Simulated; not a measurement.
Starting geometry of a relaxation of a model of amorphous Ga24O39Al2, as a machine-learned potential (CHGNet) left it. It is a model cell: composition and starting density were chosen by hand, and all elements were melted together.

```yaml
crystal:
  lattice:
    - [9.29302, 0.00000, 0.00000]
    - [0.00000, 9.29302, 0.00000]
    - [0.00000, 0.00000, 9.29302]
  atoms:
    - { symbol: Ga, position: [0.81316, 0.07125, 0.08823] }
    - { symbol: Ga, position: [0.52959, 0.09277, 0.31642] }
    - { symbol: Ga, position: [0.55170, 0.79392, 0.79799] }
    - { symbol: Ga, position: [0.38933, 0.32987, 0.56537] }
    - { symbol: Ga, position: [0.59071, 0.18458, 0.80615] }
    - { symbol: Ga, position: [0.96853, 0.50277, 0.45948] }
    - { symbol: Ga, position: [0.17305, 0.59208, 0.16746] }
    - { symbol: Ga, position: [0.08290, 0.13946, 0.55053] }
    - { symbol: Ga, position: [0.13776, 0.53422, 0.79619] }
    - { symbol: Ga, position: [0.09088, 0.24717, 0.25631] }
    - { symbol: Ga, position: [0.44684, 0.98044, 0.03376] }
    - { symbol: Ga, position: [0.59109, 0.67335, 0.13984] }
    - { symbol: Ga, position: [0.69302, 0.74472, 0.51059] }
    - { symbol: Ga, position: [0.11455, 0.87776, 0.96336] }
    - { symbol: Ga, position: [0.35658, 0.64543, 0.51278] }
    - { symbol: Ga, position: [0.44231, 0.48290, 0.93612] }
    - { symbol: Ga, position: [0.79723, 0.04231, 0.42436] }
    - { symbol: Ga, position: [0.93308, 0.31337, 0.92879] }
    - { symbol: Ga, position: [0.67135, 0.37035, 0.47871] }
    - { symbol: Ga, position: [0.26067, 0.18607, 0.83609] }
    - { symbol: Ga, position: [0.06720, 0.79250, 0.60724] }
    - { symbol: Ga, position: [0.87072, 0.75701, 0.25408] }
    - { symbol: Ga, position: [0.79209, 0.64275, 0.88112] }
    - { symbol: Ga, position: [0.87567, 0.99599, 0.76214] }
    - { symbol: O, position: [0.22930, 0.81301, 0.47812] }
    - { symbol: O, position: [0.76166, 0.81072, 0.75811] }
    - { symbol: O, position: [0.03445, 0.31452, 0.43995] }
    - { symbol: O, position: [0.38656, 0.96567, 0.23217] }
    - { symbol: O, position: [0.26908, 0.18244, 0.63373] }
    - { symbol: O, position: [0.71179, 0.22390, 0.35070] }
    - { symbol: O, position: [0.86781, 0.96290, 0.24799] }
    - { symbol: O, position: [0.61723, 0.96587, 0.45115] }
    - { symbol: O, position: [0.49655, 0.47549, 0.44482] }
    - { symbol: O, position: [0.14024, 0.80666, 0.15508] }
    - { symbol: O, position: [0.57625, 0.27614, 0.63326] }
    - { symbol: O, position: [0.61062, 0.08063, 0.11457] }
    - { symbol: O, position: [0.43318, 0.28268, 0.89690] }
    - { symbol: O, position: [0.07295, 0.98119, 0.68681] }
    - { symbol: O, position: [0.06841, 0.58935, 0.60300] }
    - { symbol: O, position: [0.51837, 0.99906, 0.82815] }
    - { symbol: O, position: [0.78113, 0.52711, 0.52788] }
    - { symbol: O, position: [0.25656, 0.55903, 0.96931] }
    - { symbol: O, position: [0.10070, 0.74343, 0.81707] }
    - { symbol: O, position: [0.12797, 0.07034, 0.35608] }
    - { symbol: O, position: [0.93444, 0.96959, 0.95487] }
    - { symbol: O, position: [0.21925, 0.38144, 0.18973] }
    - { symbol: O, position: [0.86936, 0.11844, 0.59424] }
    - { symbol: O, position: [0.51335, 0.74270, 0.60376] }
    - { symbol: O, position: [0.78230, 0.18369, 0.87353] }
    - { symbol: O, position: [0.31893, 0.60740, 0.30883] }
    - { symbol: O, position: [0.25423, 0.02774, 0.95989] }
    - { symbol: O, position: [0.99146, 0.59056, 0.27563] }
    - { symbol: O, position: [0.94089, 0.23744, 0.11499] }
    - { symbol: O, position: [0.59868, 0.58165, 0.84476] }
    - { symbol: O, position: [0.48766, 0.78507, 0.00307] }
    - { symbol: O, position: [0.31941, 0.50068, 0.66538] }
    - { symbol: O, position: [0.10951, 0.31565, 0.83677] }
    - { symbol: O, position: [0.92758, 0.50322, 0.87459] }
    - { symbol: O, position: [0.67765, 0.70789, 0.31290] }
    - { symbol: O, position: [0.51694, 0.48357, 0.12848] }
    - { symbol: O, position: [0.40313, 0.24543, 0.36156] }
    - { symbol: O, position: [0.88933, 0.81303, 0.48387] }
    - { symbol: O, position: [0.78218, 0.70678, 0.06739] }
    - { symbol: Al, position: [0.22251, 0.90716, 0.30707] }
    - { symbol: Al, position: [0.39765, 0.42640, 0.27576] }
```

Method: PBE, scalar-relativistic without spin-orbit coupling (plane waves to 420 eV, PAW). Sampling: the zone centre alone; Fermi-Dirac width 0.02 eV; no spin polarisation. The cell may change its shape at fixed volume.

Cut-offs for bonds: Ga-Ga 2.68 Å, Ga-O 2.44 Å, Ga-Al 2.67 Å, O-O 1.58 Å, O-Al 2.24 Å, Al-Al 2.66 Å. Two cations that share two anions don't count as bonded, nor two that share one unless they lie closer than Ga-Ga 2.61 Å, Ga-Al 2.60 Å, Al-Al 2.59 Å.

**Question.** What does the relaxation do?

**Answer.** The energy falls by 5 meV/atom in 11 steps, and the largest force component goes from 0.33 to 0.026 eV/Å. The calculation finished and met its thresholds. Stress components of up to 1.3 GPa stay. Mean coordination at one set of cut-offs (metal atoms count anions alone where O, N, F or Cl are present): Ga 4.62 to 4.62, O 3.08 to 3.08, Al 4.50 to 4.50.

**Question.** How do the atoms move (Å, apart from the cell's own change and a common shift)?

**Answer.** 
```
atom     dx     dy     dz
----  -----  -----  -----
Ga13  -0.12   0.37  -0.02
O41    0.20  -0.21   0.11
O43   -0.28  -0.02   0.02
O56    0.15  -0.03   0.20
O39    0.22  -0.06  -0.08
Ga16  -0.10   0.07  -0.20
Ga17   0.04   0.21  -0.06
O32    0.12   0.11   0.10
O27    0.15  -0.03  -0.04
O50   -0.04  -0.12   0.06
O26   -0.05   0.08  -0.10
O47    0.09   0.10   0.00
Ga5   -0.05   0.00   0.12
O28    0.05  -0.05   0.11
O46    0.03  -0.04  -0.12
Ga10   0.08  -0.05  -0.07
Ga12   0.06  -0.07  -0.07
O60   -0.08   0.02  -0.08
O49   -0.07   0.01   0.09
Ga6    0.06  -0.09  -0.03
Ga23   0.05   0.04  -0.09
O42   -0.07   0.07  -0.04
Ga24   0.06  -0.02  -0.09
Ga9   -0.10  -0.01   0.02
O48   -0.07   0.07   0.00
O62    0.01  -0.09  -0.01
O30   -0.06   0.06  -0.02
Ga19   0.02   0.03   0.08
O57   -0.06  -0.05  -0.03
O54    0.03   0.08   0.01
Ga11  -0.02  -0.06   0.06
Ga8    0.08  -0.02  -0.02
Ga1   -0.05   0.04  -0.05
Ga20  -0.04   0.02   0.07
Ga4    0.06  -0.03   0.03
O44    0.00  -0.05  -0.06
Ga22  -0.01  -0.01   0.07
O31   -0.07   0.03   0.00
Ga15  -0.01  -0.05   0.05
Ga21  -0.02  -0.05  -0.05
O35    0.00  -0.05   0.04
O59   -0.01  -0.04   0.04
O40   -0.04   0.00   0.04
O45    0.00   0.05  -0.03
Ga14  -0.05   0.03  -0.02
O55   -0.04  -0.04   0.02
Al65   0.00  -0.04  -0.04
O37   -0.05   0.01   0.03
O52    0.00  -0.02  -0.05
Ga2    0.01   0.05   0.02
O51   -0.01  -0.01   0.05
O38    0.01  -0.04  -0.04
Ga3    0.00   0.03   0.04
O33    0.03  -0.03   0.03
O63    0.02   0.04  -0.02
O36   -0.04  -0.01   0.02
O25    0.00  -0.03   0.03
O61   -0.03  -0.02  -0.02
O58   -0.02  -0.01  -0.02
Al64   0.03  -0.02   0.02
Ga18  -0.03   0.00  -0.02
O34    0.03  -0.02  -0.01
O29    0.02   0.01   0.02
O53    0.00  -0.02   0.02
Ga7   -0.01  -0.02   0.00
```
